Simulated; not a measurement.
Step 2 of the relaxation of Cd vacancy + 1 H in wurtzite CdS, charge −1: positions (Å) and forces (eV/Å). Calculation: PBE, PAW (plane waves to 420 eV). 2×2×2 shifted k-points, no spin polarisation. The relaxation began from host sites, with small random moves. Other starts of this defect can end lower.

```
96
Lattice="12.5890 0.0000 0.0000 0.0000 14.5365 0.0000 0.0000 0.0000 13.6579" Properties=species:S:1:pos:R:3:forces:R:3 pbc="T T T"
Cd     0.0024     4.7586     3.3154    0.0094   -0.0438   -0.1087
Cd     2.1014     1.1973     3.5404    0.0273    0.0020   -0.0733
Cd     2.1759     6.0359     6.8798    0.1307    0.0357    0.0590
S      0.0019     2.3570     2.5327    0.0032    0.0423    0.0338
S      0.0018     4.9359     5.9434   -0.0317   -0.2791    0.1013
S      1.9486     1.3144     6.0291   -0.0464    0.0698   -0.0587
S      2.1024     6.0439     2.5838   -0.0150   -0.0137   -0.0122
Cd     0.0036     2.4028    13.6185   -0.0059   -0.0467    0.0414
Cd     0.0084     4.7169    10.2375   -0.0130    0.0763    0.0671
Cd     1.9810     1.2880    10.1656    0.1056   -0.0683    0.0727
Cd     2.0913     6.0479    13.6551    0.0473    0.0283    0.0309
S     -0.0017     2.4572     9.2239    0.0175    0.0370   -0.0770
S     -0.0023     4.8524    12.8300    0.0028   -0.0522   -0.0503
S      2.1055     1.2021    12.7720   -0.0257    0.0244   -0.0067
S      2.0888     6.0466     9.4353    0.0064    0.0114   -0.0389
Cd    -0.0046     9.7247     6.8264    0.0179    0.0125    0.0114
Cd     0.0001    12.1366     3.4315    0.0068   -0.0297    0.0346
Cd     2.0976     8.4743     3.4140   -0.0006   -0.0012    0.0368
Cd     2.0865    13.4869     6.7824    0.0095   -0.1529    0.0272
S      0.0039     9.6970     2.5787   -0.0249   -0.0152   -0.0041
S      0.0087    12.1414     5.9987   -0.0107   -0.0779   -0.0460
S      2.0845     8.4457     5.9995    0.0197    0.0359   -0.0219
S      2.0956    13.3279     2.5614    0.0309    0.0277    0.0180
Cd    -0.0002     9.7019    13.6567   -0.0013   -0.0042    0.0077
Cd    -0.0013    12.1594    10.2183    0.0110   -0.0054   -0.0490
Cd     2.0976     8.4794    10.2399   -0.0124    0.0208    0.0096
Cd     2.1019    13.3325    13.6540   -0.0092    0.0218   -0.0306
S      0.0004     9.7061     9.4039    0.0049   -0.0142    0.0112
S      0.0039    12.1128    12.7988   -0.0086    0.0157    0.0130
S      2.1007     8.4802    12.8229   -0.0080   -0.0101   -0.0095
S      2.0963    13.3618     9.3720    0.0085   -0.0555    0.0477
Cd     4.0893     2.3174     6.7865    0.1014    0.0426    0.0457
Cd     4.2027     4.8084     3.4276   -0.0012    0.0285   -0.0141
Cd     6.2978     1.2164     3.4372   -0.0053    0.0022   -0.0199
Cd     6.2928     6.0410     6.8450    0.0021   -0.0289   -0.0023
S      4.1902     2.4043     2.5633   -0.0141   -0.0314    0.0279
S      4.2210     4.7981     5.9974   -0.0649    0.0525   -0.0144
S      6.2852     1.2179     5.9992    0.0420    0.0047   -0.0346
S      6.2936     6.0494     2.5764   -0.0004   -0.0060    0.0043
Cd     4.1913     2.3978    13.6552   -0.0142    0.0125   -0.0264
Cd     4.1909     4.8035    10.2392    0.0159    0.0101   -0.0180
Cd     6.2945     1.2282    10.2058   -0.0019   -0.0050   -0.0026
Cd     6.2924     6.0455    13.6581    0.0026    0.0121    0.0025
S      4.1783     2.4063     9.3773    0.0429    0.0042    0.0317
S      4.1931     4.8409    12.8179    0.0092   -0.0356    0.0033
S      6.2945     1.2038    12.7897    0.0053    0.0318    0.0301
S      6.2958     6.0414     9.4155    0.0036    0.0281    0.0077
Cd     4.1893     9.7009     6.8237   -0.0341   -0.0123    0.0011
Cd     4.1868    12.1320     3.4286    0.0029   -0.0103    0.0259
Cd     6.2971     8.4722     3.4206   -0.0026    0.0059   -0.0084
Cd     6.2961    13.3317     6.8027   -0.0023   -0.0489    0.0008
S      4.1974     9.6952     2.5833    0.0024   -0.0189   -0.0074
S      4.1722    12.1184     5.9999   -0.0067    0.0420   -0.0290
S      6.2927     8.4684     5.9935   -0.0140   -0.0097    0.0066
S      6.2987    13.3221     2.5745   -0.0012    0.0011   -0.0004
Cd     4.1953     9.7013    13.6657    0.0114    0.0011   -0.0134
Cd     4.1763    12.1386    10.2139   -0.0070    0.0321   -0.0075
Cd     6.2983     8.4718    10.2385   -0.0014    0.0041    0.0056
Cd     6.2913    13.3285    13.6601    0.0127   -0.0036   -0.0218
S      4.2006     9.6934     9.4015   -0.0164   -0.0116   -0.0060
S      4.1994    12.1131    12.7963   -0.0104   -0.0091    0.0310
S      6.2922     8.4763    12.8169   -0.0058   -0.0034    0.0149
S      6.2946    13.3283     9.3848   -0.0025   -0.0262   -0.0023
Cd     8.4881     2.3219     6.7955   -0.0707   -0.0121    0.0044
Cd     8.3812     4.8025     3.4208    0.0095    0.0363   -0.0085
Cd    10.4916     1.1985     3.5333   -0.0362   -0.0054   -0.0067
Cd    10.3867     6.0376     6.8947   -0.0366    0.0141    0.0255
S      8.3995     2.4033     2.5516    0.0228   -0.0394    0.0625
S      8.3668     4.7959     5.9932    0.0204    0.0444   -0.0204
S     10.6269     1.2962     6.0344   -0.0009    0.0927   -0.1169
S     10.4887     6.0420     2.5976    0.0046    0.0071   -0.0366
Cd     8.4012     2.4040    13.6447    0.0003   -0.0058   -0.0247
Cd     8.4014     4.8102    10.2467   -0.0224   -0.0084   -0.0289
Cd    10.6065     1.2864    10.1620   -0.1092   -0.0693    0.0877
Cd    10.4995     6.0529    13.6706   -0.0468    0.0182    0.0226
S      8.4104     2.4095     9.3803   -0.0518    0.0158    0.0537
S      8.3986     4.8464    12.8217   -0.0117   -0.0226    0.0104
S     10.4862     1.2040    12.7736    0.0365    0.0331   -0.0368
S     10.5049     6.0442     9.4398    0.0025    0.0126   -0.0254
Cd     8.3933     9.6895     6.8235    0.0538   -0.0029   -0.0008
Cd     8.4125    12.1365     3.4362   -0.0104   -0.0209    0.0142
Cd    10.4880     8.4819     3.4123    0.0177   -0.0107    0.0262
Cd    10.5125    13.4646     6.7844   -0.0259   -0.1154    0.0111
S      8.3904     9.6997     2.5793    0.0072   -0.0173   -0.0146
S      8.4156    12.1084     6.0067    0.0175    0.0541   -0.0480
S     10.5052     8.4400     5.9984   -0.0366    0.0401   -0.0192
S     10.4993    13.3261     2.5520   -0.0364    0.0367    0.0422
Cd     8.3864     9.7022    13.6557    0.0138   -0.0029    0.0102
Cd     8.4090    12.1374    10.2164    0.0241    0.0394   -0.0139
Cd    10.4962     8.4774    10.2413    0.0097    0.0222    0.0082
Cd    10.4911    13.3352    13.6440    0.0108    0.0043   -0.0221
S      8.3953     9.6938     9.3996    0.0054   -0.0237    0.0099
S      8.3897    12.1156    12.7973    0.0028   -0.0061    0.0228
S     10.4888     8.4785    12.8225   -0.0029    0.0056    0.0077
S     10.4941    13.3602     9.3723   -0.0289   -0.0644    0.0648
H      0.0327     3.6372     6.4078   -0.0261    0.3043   -0.1078
```

The cell's energy here lies 0.035 eV above the relaxed end, reached after 6 steps.
